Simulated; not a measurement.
The reference is ZrB2 (space group P6/mmm, No. 191; relaxed with 0.1 eV smearing).

```yaml
crystal:
  lattice:
    - [3.17143, 0.00000, 0.00000]
    - [-1.58572, 2.74654, 0.00000]
    - [0.00000, 0.00000, 3.54182]
  atoms:
    - { symbol: Zr, position: [0.00000, 0.00000, 0.00000] }
    - { symbol: B, position: [0.66667, 0.33333, 0.50000] }
    - { symbol: B, position: [0.33333, 0.66667, 0.50000] }
```

Cartesian axes are those of the cell as printed.

The values are results of PBE (PAW, spin-orbit coupling left out), not measurements.

Base values:

| Quantity | Result |
|---|---|
| Band gap | zero |

One thing is altered: a pure shear with ε_xz = ε_zx = 0.0029; the atoms relax in the strained cell.

Question: What does the calculation give for the energy relative to the base after the change?

Answer: The energy is nearly the same.

Question: Estimate the effect on the stress.

Answer: The stress (xx, yy, zz, yz, xz, xy; compression positive) is (0.0, 0.0, 0.0, 0.0, -1.5, 0.0) GPa.

Question: Predict the new band gap.

Answer: The band gap is still zero.

No phonon test of stability was made. All final runs are without spin polarisation.
